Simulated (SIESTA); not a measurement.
# Input and output of a self-consistent single point for Hf2Ni7 (C2/m, 9 atoms in the cell) (SIESTA)

Method: GGA PBEsol, numerical atomic orbitals DZP, PseudoDojo PBEsol standard norm-conserving potentials (rewritten from UPF to PSML) in SIESTA.

Input:

```
# files in the folder: Hf.psml Ni.psml (PseudoDojo PBEsol standard)
SystemName  Hf2Ni7
SystemLabel Hf2Ni7

NumberOfAtoms                9
NumberOfSpecies              2
%block ChemicalSpeciesLabel
  1 72 Hf
  2 28 Ni
%endblock ChemicalSpeciesLabel
LatticeConstant              1.0 Bohr
%block LatticeVectors
     4.250462706   -7.471755999    0.000000000
     4.250462706    7.471755999    0.000000000
    -3.168507573    0.000000000   10.984530097
%endblock LatticeVectors
AtomicCoordinatesFormat      Ang
%block AtomicCoordinatesAndAtomicSpecies
     3.636233147    0.000000000    1.327286303  1
    -0.814439147   -0.000000000    4.485476697  1
     0.286273000    1.976941500    2.906381500  2
     0.286273000   -1.976941500    2.906381500  2
     1.412209107   -1.302092750    0.901733924  2
     1.409584893    1.302092750    4.911029076  2
     1.409584893   -1.302092750    4.911029076  2
     1.412209107    1.302092750    0.901733924  2
     1.410897000    0.000000000    2.906381500  2
%endblock AtomicCoordinatesAndAtomicSpecies

XC.functional                GGA
XC.authors                   PBEsol
PAO.BasisSize                DZP
PAO.EnergyShift              0.01 Ry
MeshCutoff                   350 Ry
%block kgrid.MonkhorstPack
    5   0   0  0.0
    0   5   0  0.0
    0   0   4  0.0
%endblock kgrid.MonkhorstPack
OccupationFunction           FD
ElectronicTemperature        1160.45 K

MaxSCFIterations             150
SCF.Mixer.Method             Pulay
SCF.Mixer.Weight             0.2
SCF.Mixer.History            6
SCF.DM.Tolerance             1.0E-04
Diag.ParallelOverK           true
WriteForces                  true
```

Log, with long lists cut:

```
reinit: Reading from file input.fdf

reinit: System Name: Hf2Ni7
reinit: System Label: Hf2Ni7

coor:   Atomic-coordinates input format  =     Cartesian coordinates
coor:                                          (in Angstroms)

siesta: Atomic coordinates (Bohr) and species
siesta:      6.87148   0.00000   2.50821  1        1
siesta:     -1.53907  -0.00000   8.47632  1        2
siesta:      0.54098   3.73588   5.49227  2        3
siesta:      0.54098  -3.73588   5.49227  2        4
siesta:      2.66869  -2.46060   1.70403  2        5
siesta:      2.66373   2.46060   9.28050  2        6
siesta:      2.66373  -2.46060   9.28050  2        7
siesta:      2.66869   2.46060   1.70403  2        8
siesta:      2.66621   0.00000   5.49227  2        9

siesta: System type = bulk

initatomlists: Number of atoms, orbitals, and projectors:      9   171   190

siesta: ******************** Simulation parameters ****************************
redata: Spin configuration                          = none
redata: Time-Reversal Symmetry                      = T
redata: Number of Atomic Species                    =        2
redata: Mesh Cutoff                                 =   350.0000 Ry
redata: Net charge of the system                    =     0.0000 |e|
redata: Min. number of SCF Iter                     =        0
redata: Max. number of SCF Iter                     =      150
redata: SCF convergence failure will abort job
redata: SCF mix quantity                            = Hamiltonian
redata: Mix DM or H after convergence               =   F
redata: Recompute H after scf cycle                 =   F
redata: Mix DM in first SCF step                    =   T
redata: No kicks to SCF
redata: DM Mixing Weight for Kicks                  =     0.5000
redata: Require Harris convergence for SCF          =   F
redata: Harris energy tolerance for SCF             =     0.000100 eV
redata: Require DM convergence for SCF              =   T
   [... lines left out ...]
diag: Parallel distribution                         =     1 x     1
diag: Used triangular part                          = Lower
diag: Absolute tolerance                            =  0.100E-15
diag: Orthogonalization factor                      =  0.100E-05
diag: Memory factor                                 =  1.0000

superc: Internal auxiliary supercell:     7 x     7 x     5  =     245
superc: Number of atoms, orbitals, and projectors:   2205  41895  46550

                        Single-point calculation

superc: Internal auxiliary supercell:     7 x     7 x     5  =     245
superc: Number of atoms, orbitals, and projectors:   2205  41895  46550

outcell: Unit cell vectors (Ang):
        2.249248   -3.953883    0.000000
        2.249248    3.953883    0.000000
       -1.676702    0.000000    5.812763

outcell: Cell vector modules (Ang)   :    4.548880    4.548880    6.049756
outcell: Cell angles (23,13,12) (deg):     97.8767     97.8767    120.7314
outcell: Cell volume (Ang**3)        :    103.3889
new_DM -- step:     1
Initializing Density Matrix...

Attempting to read DM from file... Failed...
DM filled with atomic data:

InitMesh: MESH = 48 x 48 x 72 = 165888
InitMesh: Mesh cutoff (required, used) =   350.000   407.321 Ry

stepf: Fermi-Dirac step function
        iscf     Eharris(eV)        E_KS(eV)     FreeEng(eV)     dDmax    Ef(eV) dHmax(eV)
   scf:    1   -34778.747683   -34933.763316   -34934.095176  2.113828 -1.517716 24.913143
   scf:    2   -34916.434133   -34978.610216   -34978.766092  1.084601 -3.891736 14.488788
   scf:    3   -34970.569533   -34989.032791   -34989.260442  0.245433 -3.479270  9.212598
   scf:    4   -34992.808442   -34994.931713   -34995.151771  0.082656 -3.545911  3.704141
   scf:    5   -34993.258905   -34995.353155   -34995.607417  0.138140 -3.787773  3.745929
   scf:    6   -34994.843494   -34995.964729   -34996.191978  0.062869 -3.857953  2.046982
   [... 5 lines left out ...]
   scf:   12   -34996.185830   -34996.185836   -34996.421758  0.000769 -3.842237  0.004205
   scf:   13   -34996.185778   -34996.185807   -34996.421760  0.000195 -3.842359  0.004671
   scf:   14   -34996.185776   -34996.185792   -34996.421761  0.000121 -3.842529  0.002678
   scf:   15   -34996.185785   -34996.185789   -34996.421761  0.000029 -3.842599  0.001778
   scf:   16   -34996.185776   -34996.185782   -34996.421761  0.000060 -3.842723  0.000635
SCF Convergence by DM+H criterion
max |DM_out - DM_in|         :     0.0000601390
max |H_out - H_in|      (eV) :     0.0006348590
SCF cycle converged after 16 iterations

Using DM_out to compute the final energy and forces

siesta: E_KS(eV) =           -34996.1858

siesta: E_KS - E_eggbox =    -34996.1858

siesta: Atomic forces (eV/Ang):
     1   -0.041982   -0.000000   -0.037714
     2    0.041982    0.000000    0.037716
     3    0.000000    0.000000   -0.000001
     4    0.000000   -0.000000   -0.000001
     5    0.002673   -0.038362   -0.065327
     6   -0.002672    0.038362    0.065327
     7   -0.002672   -0.038362    0.065327
     8    0.002673    0.038362   -0.065327
     9   -0.000000    0.000000   -0.000000
   Tot   -0.000000    0.000000   -0.000000
   Max    0.065327
   Res    0.032973    sqrt( Sum f_i^2 / 3N )
   Max    0.065327    constrained

Stress tensor Voigt[x,y,z,yz,xz,xy] (kbar):     -131.67     -130.94     -112.91       -0.00        0.62       -0.00
(Free)E + p*V (eV/cell)   -34988.3443
Target enthalpy (eV/cell)   -34996.4218

siesta: Program's energy decomposition (eV):
siesta: Ebs     =     -5493.509546
siesta: Eions   =     44269.079453
siesta: Ena     =      2920.563156
siesta: Ekin    =     15860.724720
siesta: Enl     =     -4925.777226
siesta: Eso     =         0.000000
siesta: Edftu   =         0.000000
siesta: DEna    =       238.806749
siesta: DUscf   =         5.957892
siesta: DUext   =         0.000000
siesta: Ex      =     -4539.737431
siesta: Ec      =      -287.644190
siesta: Exc     =     -4827.381621
siesta: Eharris =    -34996.185776
siesta: Etot    =    -34996.185782
siesta: FreeEng =    -34996.421761

siesta: Atomic forces (eV/Ang):
siesta:      1   -0.041982   -0.000000   -0.037714
siesta:      2    0.041982    0.000000    0.037716
siesta:      3    0.000000    0.000000   -0.000001
siesta:      4    0.000000   -0.000000   -0.000001
siesta:      5    0.002673   -0.038362   -0.065327
siesta:      6   -0.002672    0.038362    0.065327
siesta:      7   -0.002672   -0.038362    0.065327
siesta:      8    0.002673    0.038362   -0.065327
siesta:      9   -0.000000    0.000000   -0.000000
siesta: ----------------------------------------
siesta:    Tot   -0.000000    0.000000   -0.000000

siesta: Stress tensor (static) (eV/Ang**3):
siesta:    -0.082184   -0.000000    0.000389
siesta:    -0.000000   -0.081724    0.000000
siesta:     0.000388   -0.000000   -0.070473

siesta: Cell volume =        103.388865 Ang**3

siesta: Pressure (static):
siesta:                Solid            Molecule  Units
siesta:           0.00085091          0.00082788  Ry/Bohr**3
siesta:           0.07812708          0.07601236  eV/Ang**3
siesta:         125.17338150        121.78523203  kBar
```

The run converged in 16 iterations.

The starting cell comes from a database of computed structures (which also holds hypothetical and non-ambient phases and stackings), without a prior relaxation at this level. Its lattice was rescaled by a random factor within 2.5 % of one. Spin polarisation is off. Values carry the incompleteness of an atom-centred basis. With a pressure of about 13 GPa the cell is away from its equilibrium volume at this level.

Cost on one core of a shared machine: roughly 80 s.
